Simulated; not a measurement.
Start from KNbO3 (space group P4mm, No. 99; a = 3.969 Å, c = 4.067 Å). Axes: x, y, z lie along a, b, c of the conventional cell.

The change: uniaxial stress, 8 GPa compression along z; all other stress components relax to zero.

Levels (PAW): PBEsol (420 eV, spin-orbit coupling left out); r2SCAN (500 eV, without spin-orbit coupling); HSE06 (420 eV, spin-orbit coupling left out).

At the geometry relaxed with PBEsol, these levels gave the following band gaps, in shuffled order: (a) 1.96 eV, (b) 2.84 eV, (c) 1.52 eV.

Problem. Match each gap to its level.

Solution. (a) r2SCAN; (b) HSE06; (c) PBEsol.

Single points use the geometry relaxed with PBEsol. The hybrid gap comes from the SCF mesh plus the semilocal run's edge points and a few special points and is an upper bound. Load acts through the strain it causes; cell and atoms are relaxed under it. Stability under load was not tested beyond the relaxation. This is not the structure that KNbO3 has at room temperature and ambient pressure.
